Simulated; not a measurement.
# WSe2: response to strain

The reference is WSe$_{2}$ (space group P6_3/mmc, No. 194; a = 3.2790 Å, c = 12.7862 Å; layered, stacked along the Cartesian z axis). Axes: x lies along a and z along c of the hexagonal cell.

Strains are applied to the cell and any free atomic positions relax.

The values are results of Kohn–Sham DFT with the PBE-D3(BJ) functional, run with PAW and 420 eV plane waves, no spin-orbit coupling, not measurements.

Candidates:
(a) tensor shear ε_xz = +1.33 %
(b) tensor shear ε_xz = +1.00 %
(c) tensor shear ε_xz = +0.67 %
(d) tensor shear ε_xz = +0.33 %
(e) tensor shear ε_xz = +1.67 %

### Question
Order them by largest internal atomic displacement, lowest first.

### Answer
(d) tensor shear ε_xz = +0.33 % (0.010 Å), (c) tensor shear ε_xz = +0.67 % (0.021 Å), (b) tensor shear ε_xz = +1.00 % (0.032 Å), (a) tensor shear ε_xz = +1.33 % (0.043 Å), (e) tensor shear ε_xz = +1.67 % (0.055 Å)

Whether these cells are dynamically stable was not tested.
